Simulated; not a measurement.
The complex Nb vacancy + H interstitial + H interstitial in bcc Nb (the Nb site; off centre in the vacancy; off centre in the vacancy) and its isolated parts, neutral cells.

Computed with PBE, PAW (plane waves to 420 eV). Cell and caveats: 54-site cell; 4×4×4 shifted k-points; finite-size errors of tenths of an eV; the relaxation kept the symmetry of the starting site.

```tsv
defect	charge	E_f, elements as references (eV)
Nb vacancy	0	2.85
H interstitial	0	-0.39
H interstitial	0	-0.39
Nb vacancy + H interstitial + H interstitial	0	1.35
```

Binding energy, the parts less the complex: 2.85 + -0.39 + -0.39 − (1.35) = 0.72 eV, bound.
